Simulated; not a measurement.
Data:

End structure of F on the 1x1 (100) surface of rock-salt TiC (cut with top plane C + Ti), one in a 1x1 cell, started at the site 'top Ti':

```xyz
9
Lattice="3.0639 0.0000 0.0000 0.0000 3.0639 0.0000 0.0000 0.0000 25.5000" Properties=species:S:1:pos:R:3 pbc="T T T"
C      0.0000     0.0000     9.4610
Ti     1.5320     1.5320     9.5815
C      1.5320     1.5320    11.6665
Ti     0.0000     0.0000    11.6842
C      0.0000     0.0000    13.8030
Ti     1.5320     1.5320    13.8722
C      1.5320     1.5320    15.9592
Ti     0.0000     0.0000    16.2289
F      3.0639     0.0000    17.9921
```

Model: 9-atom slab, 6.6 Å thick at the start under the adsorbate (thin: gaps and levels are the slab's own), 10x10x1 mesh, Fermi-Dirac 0.1 eV, dipole correction, 4 atoms held, the rest relaxed; start symmetry kept, larger cells not searched; no spin, no spin-orbit, no U, no dispersion correction. At the end it is bonded to Ti. In PBE it is, or lies within 0.03 eV of, the lowest of the starts that converged.

A negative adsorption energy means that the adsorbate is more stable on the surface than in its reference.

Problem. Estimate the work function of the top face that the program with PBE returns for this input.

Solution. 8.74 eV

Problem. Give the change of the work function at the level PBE.

Solution. 4.28 eV

Problem. Estimate the adsorption energy against ½ F2(g) that PBE returns for this input.

Solution. -2.40 eV

Problem. What is the computed change of the step from the bottom to the top vacuum level, against the clean slab (PBE)?

Solution. 4.22 eV
